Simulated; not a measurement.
BN under load (space group F-43m), PBE, rigid bands. Condition of this run: hydrostatic pressure of -27 GPa (compression positive) (the target of the relaxation). Band gap 4.39 eV, N_c = 2.25e19 cm⁻³ and N_v = 8.87e19 cm⁻³ at 300 K, conductivity masses of 0.401 mₑ (electrons) and 0.712 mₑ (holes). Take k_BT = 0.02585 eV.

Problem. What thermal injection velocity √(2k_BT/πm) limits a ballistic channel?

Solution. 8.50e6 cm/s for electrons and 6.38e6 cm/s for holes, a ratio of √(m_h/m_e) = 1.33, for dilute carriers.

Problem. Find the intrinsic carrier density and the intrinsic Fermi level.

Solution. n_i = √(N_c N_v) exp(−E_g/2k_BT) = 4.47e19 × exp(−84.91) = 6.0e-18 cm⁻³. The level lies (k_BT/2) ln(N_v/N_c) = 18 meV from mid-gap (positive towards the conduction band). Each 0.1 eV added to the gap lowers n_i by a factor of 6.9.

Problem. A film of it is 5 nm thick. Estimate the confinement energies in an infinite well.

Solution. ħ²π²/(2m t²) = 0.376 eV·nm²/(m/mₑ × t²) gives 37.5 meV for electrons and 21.1 meV for holes, so the gap would widen to about 4.45 eV. Finite barriers and nonparabolic bands lower this, and with several valleys or bands the heaviest mass along the normal sets the lowest level, not this average.

Rigid bands with the computed gap; masses take one relaxation time for all states. Spin-orbit coupling is left out. Geometry: cell and atoms relaxed with PBEsol.
